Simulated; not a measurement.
# ZnSnO3 under a change: tensor shear ε_yz = +0.81 %

The reference is ZnSnO₃ (space group R-3, No. 148; a cell from a computed database, its experimental status unchecked).

```
ZnSnO3
1.0
    2.65381     1.53218     4.67501
   -2.65381     1.53218     4.67501
    0.00000    -3.06436     4.67501
Zn Sn O
2 2 6
Direct
  0.36499   0.36499   0.36499
  0.63501   0.63501   0.63501
  0.14915   0.14915   0.14915
  0.85085   0.85085   0.85085
  0.04960   0.44640   0.75759
  0.95040   0.55360   0.24241
  0.75759   0.04960   0.44640
  0.24241   0.95040   0.55360
  0.44640   0.75759   0.04960
  0.55360   0.24241   0.95040
```

Cartesian axes are those of the cell as printed.

It is then changed as follows: a pure shear with ε_yz = ε_zy = 0.0081, atoms relaxed at fixed cell.

Calculations: PBEsol/PAW, no spin-orbit coupling. Γ-centred 8×8×8 mesh, Fermi–Dirac width 0.05 eV.

The volume per atom stays essentially unchanged (11.41 Å³ against 11.40 Å³) and the space group goes from R-3 (No. 148) to P-1 (No. 2). The shortest interatomic distance shrinks by 0.004 Å to 2.020 Å and the energy stays essentially unchanged. The pressure (mean of the normal stresses, compression positive) hardly moves (0.00 GPa against 0.05 GPa) and the band gap remains 1.44 eV. The gap character comes out as indirect, k = (1/4, 0, 0.125) in the run's primitive reciprocal basis → Γ and the smallest direct gap decreases by 0.011 eV (1.52 eV → 1.50 eV). The electron mass remains 0.19 mₑ (at Γ) and the largest internal atomic displacement comes out as 0.017 Å. The stress (xx, yy, zz, yz, xz, xy; compression positive) comes out as (-0.21, 0.30, 0.06, -0.45, 0.02, -0.27) GPa.

Cost of the whole job for the changed cell (relaxation, final SCF and bands): roughly 8 core-minutes.

The cells carry an imposed strain or load. Effective masses come from finite differences of ±0.01 Å⁻¹. Stability against distortions was not tested. k-point labels follow each cell's own Brillouin zone.
